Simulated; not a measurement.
**A short convergence ladder for Co (P-3m1, 2 atoms in the cell)**

```
CELL_PARAMETERS angstrom
      2.47492     0.00000     0.00000
     -1.23746     2.14335     0.00000
      0.00000     0.00000     4.04297
ATOMIC_POSITIONS crystal
  Co 0.66667 0.33333 0.25986
  Co 0.33333 0.66667 0.74014
```
Moments meant for the start (each program seeds them in its own way; μB, in the order of the atoms Co Co): 3.0 3.0.

Base method: LDA (PW92), default PAW files made with PBE (plane waves).

Base settings: basis.ecutwfc = 420 eV; kpoints.mp_grid.grid = 15 15 8; hamiltonian.xc = lda; hamiltonian.pseudopotentials = {kind: paw} (the program's default PAW files); magnetization.spin_polarized = true; scf.occupations.method = gaussian; scf.occupations.width = 0.1 eV.

**The force threshold of a relaxation**

On Co (P-3m1, 2 atoms in the cell): one atom moved by 0.15 angstrom.

In this ladder: relax = atoms.

The mesh stays at the base's, so the ladder's end is converged at best in this setting alone.

Only quantities that move along the ladder and can be compared are tabulated.

| relax.f_tol | largest force left (eV/Å) | relaxation steps |
|---|---|---|
| 0.2 eV/Å | 0.0089 | 4 |
| 0.1 eV/Å | 0.0089 | 4 |
| 0.05 eV/Å | 0.0089 | 4 |
| 0.03 eV/Å | 0.0089 | 4 |
| 0.02 eV/Å | 0.0089 | 4 |
| 0.01 eV/Å | 0.0089 | 4 |
| 0.005 eV/Å | 0.0003 | 5 |
| 0.002 eV/Å | 0.0002 | 5 |
| 0.001 eV/Å | 0.0002 | 6 |

Coarsest relax.f_tol that holds the largest force left within 0.005 eV/Å of the last step, with all finer ones: 0.005 eV/Å; the step before is off by 0.0087 eV/Å.

On the base run: the starting cell comes from a database of computed structures (which also holds hypothetical and non-ambient phases and stackings), without a prior relaxation at this level. Its lattice was rescaled by up to half a per cent. The magnetic order is the one reached from the typed start; others were not searched systematically. In the base run, with a pressure of about -14 GPa the cell is away from its equilibrium volume at this level.

Keys are those of the program.
